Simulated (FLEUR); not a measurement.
**A self-consistent single point of CsGeBr3 (P1, 5 atoms in the cell) with FLEUR**

Method of the run: PBEsol, all-electron FLAPW (FLEUR), scalar-relativistic valence.

Input:

Input of the input generator:

```
CsGeBr3 FLAPW
&input film=f /
10.4564782572 0.0000000000 0.0000000000
0.0000000000 10.4564782572 0.0000000000
0.0000000000 0.0000000000 10.4564782572
1.0
1.0 1.0 1.0

5
55 0.0017700000 0.0033470000 -0.0011340000
32 0.5037570000 0.4800960000 0.5108660000
35 0.5130590000 0.5214850000 -0.0020520000
35 0.0045020000 0.5103110000 0.4919650000
35 0.4769130000 -0.0152380000 0.5003550000

&comp jspins=1 /
&exco xctyp='PBEs' /
&kpt div1=3 div2=3 div3=3 /
&end /
```

```xml
<?xml version="1.0" encoding="UTF-8" standalone="no"?>
<fleurInput fleurInputVersion="0.39">
   <comment>
      CsGeBr3 FLAPW                                                                                       
   </comment>
   <calculationSetup>
      <cutoffs Kmax="4.2" Gmax="12.6" GmaxXC="12.6" numbands="0"/>
      <scfLoop itmax="60" minDistance="0.00001" maxIterBroyd="15" imix="Anderson" alpha="0.05" precondParam="0.0" spinf="2.0"/>
      <coreElectrons ctail="T" frcor="F" kcrel="0" coretail_lmax="0"/>
      <xcFunctional name="PBEs" relativisticCorrections="F"/>
      <magnetism jspins="1"/>
      <soc l_soc="F" theta="0.0" phi="0.0" spav="F"/>
      <expertModes spex="0" secvar="F"/>
      <geometryOptimization l_f="T" forcealpha="1.0" forcemix="BFGS" epsdisp="0.00001" epsforce="0.00001"/>
      <ldaU l_linMix="F" mixParam="0.05" spinf="1.0"/>
   </calculationSetup>
   <cell>
      <bzIntegration valenceElectrons="44.0" mode="hist" fermiSmearingEnergy="0.00036749">
         <kPointListSelection listName="default-1"/>
         <!-- k-points included here -->
         <xi:include xmlns:xi="http://www.w3.org/2001/XInclude" href="kpts.xml"> </xi:include>
      </bzIntegration>
      <!-- symmetry operations included here -->
      <xi:include xmlns:xi="http://www.w3.org/2001/XInclude" href="sym.xml"> </xi:include>
      <bulkLattice scale="1.0">
         <bravaisMatrix>
            <row-1>   10.4564782572000006     0.0000000000000000     0.0000000000000000</row-1>
            <row-2>    0.0000000000000000    10.4564782572000006     0.0000000000000000</row-2>
            <row-3>    0.0000000000000000     0.0000000000000000    10.4564782572000006</row-3>
         </bravaisMatrix>
      </bulkLattice>
   </cell>
   <atomSpecies>
      <species name="Cesium (Cs)" element="Cs" atomicNumber="55">
         <mtSphere radius="2.68" gridPoints="925" logIncrement="0.014"/>
         <atomicCutoffs lmax="10" lnonsphr="8"/>
         <electronConfig flipSpins="F">
            <coreConfig>(1s1/2) (2s1/2) (2p1/2) (2p3/2) (3s1/2) (3p1/2) (3p3/2) (4s1/2) (3d3/2) (3d5/2) (4p1/2) (4p3/2) (4d3/2) (4d5/2)</coreConfig>
            <valenceConfig>(5s1/2) (5p1/2) (5p3/2) (6s1/2)</valenceConfig>
            <stateOccupation state="(6s1/2)" spinUp="0.5" spinDown="0.5"/>
         </electronConfig>
         <energyParameters s="6" p="6" d="5" f="4"/>
         <lo type="SCLO" l="0" n="5" eDeriv="0"/>
         <lo type="SCLO" l="1" n="5" eDeriv="0"/>
      </species>
      <species name="Germanium (Ge)" element="Ge" atomicNumber="32">
         <mtSphere radius="2.39" gridPoints="823" logIncrement="0.015"/>
         <atomicCutoffs lmax="10" lnonsphr="8"/>
         <electronConfig flipSpins="F">
            <coreConfig>(1s1/2) (2s1/2) (2p1/2) (2p3/2) (3s1/2) (3p1/2) (3p3/2)</coreConfig>
            <valenceConfig>(4s1/2) (3d3/2) (3d5/2) (4p1/2) (4p3/2)</valenceConfig>
            <stateOccupation state="(4p1/2)" spinUp="0.3333333333333" spinDown="0.3333333333333"/>
            <stateOccupation state="(4p3/2)" spinUp="0.6666666666667" spinDown="0.6666666666667"/>
         </electronConfig>
         <energyParameters s="4" p="4" d="3" f="4"/>
         <lo type="HELO" l="2" n="4" eDeriv="0"/>
      </species>
      <species name="Bromine (Br)" element="Br" atomicNumber="35">
         <mtSphere radius="2.39" gridPoints="823" logIncrement="0.015"/>
         <atomicCutoffs lmax="10" lnonsphr="8"/>
         <electronConfig flipSpins="F">
            <coreConfig>(1s1/2) (2s1/2) (2p1/2) (2p3/2) (3s1/2) (3p1/2) (3p3/2) (3d3/2) (3d5/2)</coreConfig>
            <valenceConfig>(4s1/2) (4p1/2) (4p3/2)</valenceConfig>
            <stateOccupation state="(4p1/2)" spinUp="0.8333333333333" spinDown="0.8333333333333"/>
            <stateOccupation state="(4p3/2)" spinUp="1.6666666666667" spinDown="1.6666666666667"/>
         </electronConfig>
         <energyParameters s="4" p="4" d="4" f="4"/>
      </species>
   </atomSpecies>
   <atomGroups>
      <atomGroup species="Cesium (Cs)">
         <relPos label="                   1">.0017700000 .0033470000 -.0011340000</relPos>
         <force calculate="T" relaxXYZ="TTT"/>
      </atomGroup>
      <atomGroup species="Germanium (Ge)">
         <relPos label="                   2">-.4962430000 .4800960000 -.4891340000</relPos>
         <force calculate="T" relaxXYZ="TTT"/>
      </atomGroup>
      <atomGroup species="Bromine (Br)">
         <relPos label="                   3">-.4869410000 -.4785150000 -.0020520000</relPos>
         <force calculate="T" relaxXYZ="TTT"/>
      </atomGroup>
      <atomGroup species="Bromine (Br)">
         <relPos label="                   4">.0045020000 -.4896890000 .4919650000</relPos>
         <force calculate="T" relaxXYZ="TTT"/>
      </atomGroup>
      <atomGroup species="Bromine (Br)">
         <relPos label="                   5">.4769130000 -.0152380000 -.4996450000</relPos>
         <force calculate="T" relaxXYZ="TTT"/>
      </atomGroup>
   </atomGroups>
   <output dos="F" band="F" slice="F">
      <checks vchk="F" cdinf="F"/>
      <bandDOS minEnergy="-.5*Htr" maxEnergy="0.5*Htr" sigma="0.015" storeEVData="T"/>
      <vacuumDOS vacdos="F" integ="F" star="F" nstars="0" locx1="0.0" locy1="0.0" locx2="0.0" locy2="0.0" nstm="0" tworkf="0.0"/>
      <unfoldingBand unfoldBand="F" supercellX="1" supercellY="1" supercellZ="1"/>
      <plotting iplot="0" polar="F">
         <plot TwoD="T" vec1="  1.0  0.0  0.0" vec2="  0.0  1.0  0.0" vec3="  0.0  0.0  1.0" zero="  0.0  0.0  0.0" file="plot"/>
      </plotting>
      <chargeDensitySlicing numkpt="0" minEigenval="0.0" maxEigenval="0.0" nnne="0" pallst="F"/>
      <specialOutput eonly="F"/>
      <magneticCircularDichroism mcd="F" energyLo="-10.0" energyUp="0.0"/>
   </output>
  <!-- We include the file relax.xml here to enable relaxations (see documentation) -->
  <xi:include xmlns:xi="http://www.w3.org/2001/XInclude" href="relax.xml"> <xi:fallback/> </xi:include>
</fleurInput>
```

The program printed (abridged):

```
      Welcome to FLEUR        (www.flapw.de)
      MaX-Release 8.1          (www.max-centre.eu)

 ========== k-point set info ==========
 Selected k-point list: default-1
 k-point list type: mesh
 3 x 3 x 3
 Number of k points: 14

 ------------Calculation Setup---------------------------
           1           2           7          14
 Number of basis functions:         1486
 Iteration:     1   Distance:       3.29772117 me/bohr^3
 Iteration:     2   Distance:       2.99762469 me/bohr^3
 Iteration:     3   Distance:       1.61439872 me/bohr^3
 Iteration:     4   Distance:       0.80458226 me/bohr^3
 Iteration:     5   Distance:       0.59351543 me/bohr^3
 Iteration:     6   Distance:       0.12178360 me/bohr^3
   [... 6 lines left out ...]
 Iteration:    13   Distance:       0.00061695 me/bohr^3
 Iteration:    14   Distance:       0.00008323 me/bohr^3
 Iteration:    15   Distance:       0.00002429 me/bohr^3
 Iteration:    16   Distance:       0.00002179 me/bohr^3
 Iteration:    17   Distance:       0.00000918 me/bohr^3
 Reset of history

 Run finished successfully
 Stop message:
   Structural relaxation: new displacements generated

[file out, last iteration]
             iter=     18
          p o t e n t i a l   g e n e r a t o r
[...]
          integral of pseudo charge density inside the slab=        0.000000   0.000000
     coulomb potential in the interstitial region:
          density-coulomb potential integrals
          total density-coulomb potenti   -28264.6170462933
          density-effective potential integrals for spin  1
          total density-effective poten   -2.8973036021E+04
          charge density-energy density integrals
          total charge density-energy d   -5.3941819143E+02
 Updated energy parameters for spin:           1
  Atom    1 6s branch from -0.42 to  3.24 htr. ; e_l =  0.1625
  Atom    1 6p branch from  0.26 to  3.97 htr. ; e_l =  0.2738
  Atom    1 5d branch from -2.38 to  1.36 htr. ; e_l =  0.2417
  Atom    1 4f branch from -9.99 to  0.86 htr. ; e_l =  0.4198
  Atom    1 5s branch from -7.73 to -0.42 htr. ; e_l(l -0.6451
  Atom    1 5p branch from -5.55 to  0.26 htr. ; e_l(l -0.1808
  Atom    2 4s branch from -5.88 to  0.53 htr. ; e_l = -0.1768
  Atom    2 4p branch from -3.94 to  1.15 htr. ; e_l =  0.0721
  Atom    2 3d branch from -9.99 to -0.76 htr. ; e_l = -0.7711
  Atom    2 4f branch from -9.99 to  2.98 htr. ; e_l =  0.4567
  Atom    2-4d branch from  1.68 to  1.68 htr. ; e_l(l  1.6778
  Atom    3 4s branch from -8.37 to -0.03 htr. ; e_l = -0.4106
  Atom    3 4p branch from -6.00 to  0.65 htr. ; e_l =  0.0049
  Atom    3 4d branch from -2.09 to  1.82 htr. ; e_l =  0.3295
  Atom    3 4f branch from -9.99 to  2.83 htr. ; e_l =  0.5018
  Atom    4 4s branch from -8.37 to -0.03 htr. ; e_l = -0.4101
  Atom    4 4p branch from -6.00 to  0.65 htr. ; e_l =  0.0055
  Atom    4 4d branch from -2.09 to  1.82 htr. ; e_l =  0.3302
  Atom    4 4f branch from -9.99 to  2.83 htr. ; e_l =  0.5025
  Atom    5 4s branch from -8.37 to -0.03 htr. ; e_l = -0.4107
  Atom    5 4p branch from -6.00 to  0.65 htr. ; e_l =  0.0048
  Atom    5 4d branch from -2.09 to  1.81 htr. ; e_l =  0.3295
  Atom    5 4f branch from -9.99 to  2.83 htr. ; e_l =  0.5017
[...]
 fermi energy and band-weighting factors:
at   0.33333   0.33333   0.33333   k-weight:    0.074074
   34 eigenvalues :
   -0.779691   -0.779677   -0.779375   -0.779358   -0.779328   -0.637266   -0.408427   -0.401047
   -0.399954   -0.185184   -0.155474   -0.155190   -0.153355    0.008037    0.013278    0.016764
    0.025604    0.027882    0.068003    0.069551    0.071716    0.091023    0.209101    0.219736
    0.241304    0.319765    0.335747    0.337705    0.360208    0.376557    0.378027    0.422585
    0.440872    0.445179
   [... 2 blocks of this kind left out ...]

[...]
FERMIE:
          first approx. to ef    (T=0)  :   0.091023 htr   (energy of the highest occ. eigenvalue)
          number of occ. states  (T=0)  :        308
          first approx. to seigv (T=0)  : -12.092744 htr
          sum of weights of occ. states :  22.000000
          sum of semicore charge        :   0.000000 e
FERHIS:  Fermi-Energy by histogram:
          bandgap                     :   0.118078 htr
          charge neutrality (T=0)     :   0.000000    (zero if the highest occ. eigenvalue is "entirely" occupied)
          no eigenvalues within 8 tkb of ef reverts to the t=0 k method.
          number of occ. states       :       308
          sum of the valence weights  :   22.000000
          entropy         :   0.000000 *kb htr/K =   0.00000 htr/K
          sum of val. single particle energies:       -12.0927444565 htr
 Direct bandgap for spin            1 :   0.11807780611977482       Htr
 at k-point            1  with k-vector   0.33333333333333331       0.33333333333333331       0.33333333333333331
          valence density: spin= 1
[...]
     l-like charge
     atom     s        p        d        f        total
 -->  1    1.86922  4.87018  0.02226  0.00307    6.76504
 -->  2    1.42786  0.70010 10.03303  0.01420   12.17829
 -->  3    1.73743  3.68269  0.02143  0.00305    5.44518
 -->  4    1.73759  3.68118  0.02142  0.00301    5.44375
 -->  5    1.73783  3.68120  0.02177  0.00306    5.44443
          total charge for spin  1=   44.000000
          interst. charge =       8.723324
          mt charge=              6.765037   12.178288    5.445176    5.443748
          mt charge=              5.444426
          total charge  =   44.000000
          z= 55.     r(1)=  0.645805E-05     dx= 0.014000     m.t.index= 925
               n    l     j    energy       weight
               1.   0.   0.5-1313.6212      2.0000
               2.   0.   0.5 -205.6988      2.0000
               2.   1.   0.5 -193.5144      2.0000
   [... 11 lines left out ...]
          atom type    1  (spin 1)
          kinetic energy=  0.825507530929E+04     sum of the eigenvalues= -0.477653552469E+04
          0.00203467  electrons lost from core.
   [... 4 blocks of this kind left out ...]

          total charge for spin  1=  192.000000
          interst. charge =       8.732286
          mt charge=             52.763002   30.177965   33.442975   33.441548
          mt charge=             33.442225
          total charge  =  192.000000
          zc=   192.000000     qfix=    1.000000
     t o t a l  e n e r g y
          sum of eigenvalues =            -10526.4005420097
          density-coulomb potential int   -28264.6170462933
          density-effective potential i   -28973.0360210793
          charge density-ex.-corr.energ     -539.4181914339
          el.-nucl. inter. diff. m.t.       9453.6137075262
          Madelung term for atom type:       -25.5340107814
          el.-nucl. inter. diff. m.t.       2522.7080877707
          Madelung term for atom type:       -13.7537155230
          el.-nucl. inter. diff. m.t.       3138.4159446903
          Madelung term for atom type:       -14.5991861805
          el.-nucl. inter. diff. m.t.       3138.4010506112
          Madelung term for atom type:       -14.6204335844
          el.-nucl. inter. diff. m.t.       3138.4084904646
          Madelung term for atom type:       -14.6032777902
 ---->    total energy=                   -17699.7491404333 htr
 ---->    (input%tkb*entropy) TS=              0.0000000000 htr
 ---->    free energy=                    -17699.7491404333 htr
      extrapolation for T->0
 ---->    total electron energy=          -17699.7491404333 htr
 ***** TOTAL FORCES ON ATOMS *****
 TOTAL FORCE FOR ATOM TYPE=  1  X=  0.019   Y=  0.035   Z= -0.012
                       FX_TOT=-0.000189 FY_TOT= 0.000107 FZ_TOT= 0.000033
 TOTAL FORCE FOR ATOM TYPE=  2  X= -5.189   Y=  5.020   Z= -5.115
                       FX_TOT=-0.000733 FY_TOT= 0.002850 FZ_TOT=-0.000540
 TOTAL FORCE FOR ATOM TYPE=  3  X= -5.092   Y= -5.004   Z= -0.021
                       FX_TOT=-0.000845 FY_TOT=-0.004342 FZ_TOT=-0.000976
 TOTAL FORCE FOR ATOM TYPE=  4  X=  0.047   Y= -5.120   Z=  5.144
                       FX_TOT=-0.001396 FY_TOT=-0.003249 FZ_TOT= 0.001219
 TOTAL FORCE FOR ATOM TYPE=  5  X=  4.987   Y= -0.159   Z= -5.225
                       FX_TOT= 0.003136 FY_TOT= 0.004676 FZ_TOT= 0.000268
```

The run converged in 17 iterations. FLEUR gives forces in its relaxation mode, with a further iteration, so its stop message speaks of a relaxation.

The starting cell comes from a database of computed structures (which also holds hypothetical and non-ambient phases and stackings), without a prior relaxation at this level. Its atoms were displaced at random from the sites of space group no. 221. The printed band gap is only that between the states on the 3 × 3 × 3 mesh. This mesh misses the zone corner R (½, ½, ½), where the band edges of cubic halide perovskites such as this one lie, so the true gap at this level is much smaller. Values depend on the basis (sphere radii, cutoffs, local orbitals), which need not be converged, and the forces are rough at a Gmax of only three times Kmax.

Cost on one core of a shared machine: roughly 9 min.
